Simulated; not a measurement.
# A computed series for Se: element substitutions

The reference is Se (space group P3_121, No. 152; a = 4.507 Å, c = 4.989 Å; made of chains).

Each row replaces one element on all its sites; cell and atoms are relaxed.

Calculations: r2SCAN, spin-orbit coupling left out, earlier PAW set.

| change | shortest interatomic distance | density |
|---|---|---|
| base | 4.484 bohr | 4.48 g/cm³ |
| Se → W | 5.188 bohr | 19.17 g/cm³ |
| Se → Br | 5.817 bohr | 4.55 g/cm³ |
| Se → Pt | 4.920 bohr | 18.36 g/cm³ |

Stability against distortions was not tested. As relaxed here, Br and Pt are hypothetical simple cubic phases, not the elements' stable forms (a molecular crystal for Br, face-centred cubic for Pt). The final runs are not spin-polarised. W (to body-centred cubic, Im-3m), Br and Pt (both to simple cubic, Pm-3m) left the parent's chain structure on relaxing. No dispersion term is included, though the crystal is made of layers, chains or molecules, so its spacings can come out too wide.
